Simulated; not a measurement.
Start of a relaxation of (SiC)8/(GaN)2 wurtzite (10-10) superlattice on AlN (SiC held in this type, which need not be the stable form):

```xyz
40
Lattice="3.1302 0.0000 0.0000 0.0000 5.0182 0.0000 0.0000 0.0000 27.1010" Properties=species:S:1:pos:R:3 pbc="T T T"
Si     0.0000     0.0000     0.0000
C      0.0000     1.8868     0.0000
Si     1.5651     2.5091     0.8911
C      1.5651     4.3959     0.8911
Si     1.5651     0.0000     2.6734
C      1.5651     1.8868     2.6734
Si     0.0000     2.5091     3.5645
C      0.0000     4.3959     3.5645
Si     0.0000     0.0000     5.3467
C      0.0000     1.8868     5.3467
Si     1.5651     2.5091     6.2378
C      1.5651     4.3959     6.2378
Si     1.5651     0.0000     8.0200
C      1.5651     1.8868     8.0200
Si     0.0000     2.5091     8.9112
C      0.0000     4.3959     8.9112
Si     0.0000     0.0000    10.6934
C      0.0000     1.8868    10.6934
Si     1.5651     2.5091    11.5845
C      1.5651     4.3959    11.5845
Si     1.5651     0.0000    13.3667
C      1.5651     1.8868    13.3667
Si     0.0000     2.5091    14.2579
C      0.0000     4.3959    14.2579
Si     0.0000     0.0000    16.0401
C      0.0000     1.8868    16.0401
Si     1.5651     2.5091    16.9312
C      1.5651     4.3959    16.9312
Si     1.5651     0.0000    18.7134
C      1.5651     1.8868    18.7134
Si     0.0000     2.5091    19.6045
C      0.0000     4.3959    19.6045
Ga     0.0000     0.0000    21.4480
N      0.0000     1.8868    21.4480
Ga     1.5651     2.5091    22.4004
N      1.5651     4.3959    22.4004
Ga     1.5651     0.0000    24.3051
N      1.5651     1.8868    24.3051
Ga     0.0000     2.5091    25.2575
N      0.0000     4.3959    25.2575
```

These are PBE (plane waves to 420 eV, PAW) values and carry that method's errors. Spin–orbit coupling is left out. Its k-point mesh 8×5×1, Fermi–Dirac width 0.01 eV.

Held fixed: cell quantities a, b, angles; free forces relaxed under 0.02 eV/Å.

Q: What does it relax into, and how much energy is released?

A: The energy falls by 0.644 eV, and the end has space group Pmc2_1, which the start had and the run cannot lower.

```xyz
40
Lattice="3.1302 0.0000 0.0000 0.0000 5.0182 0.0000 0.0000 0.0000 27.0497" Properties=species:S:1:pos:R:3 pbc="T T T"
Si     0.0000    -0.0002    -0.0134
C      0.0000     1.8581     0.0415
Si     1.5651     2.4769     0.8856
C      1.5651     4.3716     0.8379
Si     1.5651    -0.0246     2.6449
C      1.5651     1.8688     2.6763
Si     0.0000     2.4801     3.5527
C      0.0000     4.3762     3.5287
Si     0.0000    -0.0255     5.3230
C      0.0000     1.8689     5.3409
Si     1.5651     2.4825     6.2222
C      1.5651     4.3777     6.2078
Si     1.5651    -0.0257     7.9989
C      1.5651     1.8690     8.0109
Si     0.0000     2.4831     8.8945
C      0.0000     4.3780     8.8834
Si     0.0000    -0.0260    10.6730
C      0.0000     1.8690    10.6841
Si     1.5651     2.4833    11.5686
C      1.5651     4.3781    11.5565
Si     1.5651    -0.0266    13.3452
C      1.5651     1.8686    13.3596
Si     0.0000     2.4836    14.2445
C      0.0000     4.3779    14.2266
Si     0.0000    -0.0290    16.0148
C      0.0000     1.8671    16.0388
Si     1.5651     2.4845    16.9226
C      1.5651     4.3778    16.8912
Si     1.5651    -0.0322    18.6819
C      1.5651     1.8625    18.7295
Si     0.0000     2.5089    19.5808
C      0.0000     4.3672    19.5260
Ga     0.0000     0.0344    21.3948
N      0.0000     2.0035    21.3104
Ga     1.5651     2.5878    22.3376
N      1.5651     4.5184    22.4375
Ga     1.5651     0.0787    24.2796
N      1.5651     2.0093    24.1797
Ga     0.0000     2.5435    25.2224
N      0.0000     4.5126    25.3068
```
